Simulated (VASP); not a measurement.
# GaSb: transverse stress against strain

GaSb (zinc blende, F-43m, 27.682 Å³/atom and stress up to 0.12 GPa in the relaxed cell, cube axes along x, y and z) under a strain ε along a cube axis (axis z), the other axes held. LDA in VASP (plane waves, PAW), 480 eV, 10×10×10 Γ-centred mesh, Gaussian smearing 0.05 eV; ions are relaxed, or left where forces stay under 0.02 eV/Å, within the symmetry of each cell. Stress is positive for a compressed cell.

Here s stands for strain and y for stress xx.

```csv
strain (%),stress xx (GPa)
-1.50,0.77
-1.00,0.54
-0.50,0.33
0.00,0.12
0.50,-0.08
1.00,-0.26
1.50,-0.43
3.00,?
```

### Question
Fit y against s with a straight line, and predict the withheld value at s = 3.00.

### Answer
Means: s 0, y 0.141. About the means, the sum of products is -2.8050 and the sum of squares of s is 7.0000; the slope is their ratio. Least squares gives y = 0.141 - 0.4007·s. Residuals (row less fit): 0.028, -0.002, -0.011, -0.021, -0.021, 0.000, 0.030; standard error 0.023 (degrees of freedom: 5). The slope gives the elastic constant C12 = 40.1 ± 0.9 GPa (± standard error of the fit, which holds the terms cut off). At the withheld row, y = 0.141 - 0.4007 × 3.0 = -1.061 GPa. The calculation gives -0.93 GPa, 0.131 GPa above the prediction (7.7 % of the range of y in the table). The row lies outside the fitted rows, so this is an extrapolation. From the scatter of the fitted rows alone, a prediction at this place has a standard error of 0.036 GPa, so the miss is 3.6 times that.

A polynomial of degree 2 through the 12 other runs of the series gives -0.91 there, so most of the miss is curvature that the fit leaves out. This level leaves no gap over 0.05 eV at strain 1.00, 1.50, 3.00 %. Spin-orbit coupling is left out, which can shift these values for the heavy elements here. Rows are the converged runs of the series near zero and its far end, less any whose ions stayed unrelaxed beside relaxed ones; series whose fitted rows scatter by over a few per cent of the range, as at a crossing or softening among them, aren't shown in this form. Most that stay on the fit to the last digits aren't either.
